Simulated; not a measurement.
Terminations of the (101) face of tetragonal WSi2 against the chemical potential of W. Δμ(W) runs from -1.02 eV (Si-rich) to 0 (W-rich), a span set by the bulk's formation energy; reservoirs: silicon, bcc W. Values are surface energies in J/m², without vibrational terms. Labels give the top and bottom planes; other terminations than these are not in the comparison.

Computed with PBE (plane waves to 420 eV, PAW).

| Δμ(W) (eV) | Si / Si (stoichiometric) | Si / Si (excess 2 Si) |
|---|---|---|
| -1.02 | 2.11 | 2.28 |
| -0.82 | 2.11 | 2.40 |
| -0.61 | 2.11 | 2.52 |
| -0.41 | 2.11 | 2.64 |
| -0.20 | 2.11 | 2.75 |
| 0.00 | 2.11 | 2.87 |
